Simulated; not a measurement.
GaSb (R3m), the program with r2SCAN with spin-orbit coupling, rigid bands: Condition of this run: biaxial stress in (111) of 1.8 GPa (compression positive) (the target of the relaxation). band gap 0.36 eV, N_c = 2.91e18 cm⁻³ and N_v = 1.96e18 cm⁻³ at 300 K, conductivity masses, averaged over directions and valleys, of 0.127 mₑ (electrons) and 0.167 mₑ (holes). Take k_BT = 0.02585 eV.

Problem. A film of it is 5 nm thick. Estimate the confinement energies in an infinite well from the averaged masses.

Solution. ħ²π²/(2m t²) = 0.376 eV·nm²/(m/mₑ × t²) gives 118 meV for electrons and 90.1 meV for holes, so the gap would widen to about 0.57 eV. Finite barriers and nonparabolic bands lower this, and with several valleys or bands the heaviest mass along the normal sets the lowest level, not this average. Under this stress holes are much heavier along [111] than in the (111) plane, so in a (111) film their shift is far smaller.

Problem. Find the intrinsic carrier density and the intrinsic Fermi level.

Solution. n_i = √(N_c N_v) exp(−E_g/2k_BT) = 2.39e18 × exp(−6.96) = 2.3e15 cm⁻³. The level lies (k_BT/2) ln(N_v/N_c) = -5 meV from mid-gap (positive towards the conduction band). Each 0.1 eV added to the gap lowers n_i by a factor of 6.9.

Problem. What thermal injection velocity √(2k_BT/πm) limits a ballistic channel?

Solution. 1.51e7 cm/s for electrons and 1.32e7 cm/s for holes, a ratio of √(m_h/m_e) = 1.15, for dilute carriers.

Rigid, parabolic bands with the computed gap; masses take one relaxation time for all states. Geometry: cell and atoms relaxed with PBEsol.
